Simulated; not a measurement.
Consider Rh in the fcc (Cu type) structure (space group Fm-3m, No. 225).

```
Rh
1.0
    0.00000     1.90000     1.90000
    1.90000     0.00000     1.90000
    1.90000     1.90000     0.00000
Rh
1
Cartesian
  0.00000   0.00000   0.00000
```

The other end (x = 1) is Ir in the fcc (Cu type) structure (space group Fm-3m, No. 225): 14.20 Å³/atom, gap zero.

The values are results of DFT with r2SCAN, PAW potentials and a 500 eV plane-wave cutoff, no spin-orbit coupling, not measurements.

For the base:

```
Property                         Value
-----------------------------  -------
Shortest interatomic distance  2.687 Å
```

The change: Ir replaces 75.0 % of the Rh, ordered in a cell of 4 atoms (starting symmetry Pm-3m) and fully relaxed.

Starting cell:

```yaml
crystal:
  lattice:
    - [-3.83341, 0.00000, 0.00000]
    - [0.00000, -3.83341, 0.00000]
    - [0.00000, 0.00000, 3.83341]
  atoms:
    - { symbol: Ir, position: [0.00000, 0.00000, 0.00000] }
    - { symbol: Ir, position: [0.50000, 0.00000, 0.50000] }
    - { symbol: Rh, position: [0.00000, 0.50000, 0.50000] }
    - { symbol: Ir, position: [0.50000, 0.50000, 0.00000] }
```

Task: Estimate the effect on the mixing energy.

Result: The mixing energy amounts to -0.01 eV/atom (to 0.01 eV only: unlike meshes or grids).

Task: What happens to the shortest interatomic distance?

Result: The shortest interatomic distance goes up by 0.023 Å to 2.710 Å.

Task: Estimate the effect on the deviation of the volume from the linear.

Result: The deviation of the volume from the linear (Vegard-type) interpolation comes out as -0.1 %.

Each cell is one ordered arrangement of few atoms, which overstates ordering effects compared with a random alloy. Stability against distortions was not tested. All final runs are without spin polarisation.
